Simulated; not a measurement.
```yaml
crystal:
  lattice:
    - [3.88058, 0.00000, 0.00000]
    - [0.00000, 3.88058, 0.00000]
    - [0.00000, 0.00000, 4.72058]
  atoms:
    - { symbol: Sc, position: [0.50000, 0.50000, 0.47474] }
    - { symbol: La, position: [0.00000, 0.00000, 0.04824] }
    - { symbol: O, position: [0.50000, 0.50000, 0.89021] }
    - { symbol: O, position: [0.50000, 0.00000, 0.34641] }
    - { symbol: O, position: [0.00000, 0.50000, 0.34641] }
```

The cell was generated from a structure type, relaxed within its symmetry, and need not be the phase found at ambient conditions. A five-atom cell leaves out cell-doubling distortions.

Q: A climbing-image nudged elastic band (PBEsol functional, plane-wave PAW, nine images) joins this polar cell to its inverse; the largest ionic move is 1.20 Å. What barrier does it give, and what lies along the path?

A: 140 meV/atom at a first-order saddle of symmetry C2, 1.45 Å along a path of 2.89 Å; the middle image has symmetry C2. The cell is clamped and the switching is periodic in it; domain walls, strain relief and fields are absent. Other reversal paths can lie lower, and the path does not show that the crystal can be switched.
